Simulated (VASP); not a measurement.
## GaN: energy against volume

GaN (zinc blende, F-43m, 11.120 Å³/atom and stress up to 0.18 GPa in the relaxed cell, cube axes along x, y and z) under an equal strain ε along all three axes. LDA in VASP (plane waves, PAW), 600 eV, 12×12×12 Γ-centred mesh, Gaussian smearing 0.05 eV; ions are relaxed, or left where forces stay under 0.02 eV/Å, within the symmetry of each cell.

Here V stands for volume and E for E less E0.

```csv
volume (Å³/atom),E less E0 (meV/atom),pressure (GPa)
10.466,26.98,13.71
10.627,14.93,9.87
10.789,6.54,6.29
10.954,1.61,2.94
11.120,0.00,-0.18
11.287,1.53,-3.09
11.457,6.05,-5.80
11.628,13.41,-8.33
11.800,23.46,-10.65
12.151,?,?
```

Taking the third-order Birch-Murnaghan form, a cubic in V^(-2/3) for E over the 9 complete rows: With u = V^(-2/3) - 0.201, the rows have u = 0.008000, 0.005884, 0.003808, 0.001746, -0.000277, -0.002262, -0.004233, -0.006167, -0.008065. Least squares gives E = 0.026 + 222.35·u + 390533·u² + 350094·u³. Residuals (row less fit): 0.002, 0.004, -0.015, 0.003, 0.006, 0.013, -0.006, -0.015, 0.009; standard error 0.013 (degrees of freedom: 5). Its minimum lies at u = -0.000285, so V0 = (0.200715)^(-3/2) = 11.12. There d²E/du² = 780500 and d³E/du³ = 2101000, so B0 = (4/9) × 11.12^(-7/3) × 780500 × 0.160218 = 201 GPa (the last factor turns the table's units into GPa).

Q: What does the fit predict for E at V = 12.151, and how far is the calculated value from it?

A: u = -0.011798, so E = 0.026 + 222.35 × (-0.011798) + 390533 × (-0.011798)² + 350094 × (-0.011798)³ = 51.187 meV/atom. The calculation gives 51.10 meV/atom, 0.087 meV/atom below the prediction (0.2 % of the range of E in the table). The row lies outside the fitted rows, so this is an extrapolation. From the scatter of the fitted rows alone, a prediction at this place has a standard error of 0.051 meV/atom, so the miss is 1.7 times that.

Other structures, which can take over under pressure, weren't tried. The same form fitted to the pressure column gives B0' = 4.4. GaN is here a metastable form; wurtzite is the usual one. Rows are the converged runs of the series near zero and its far end; series whose fitted rows scatter by over a few per cent of the range, as at a crossing or softening among them, aren't shown in this form.
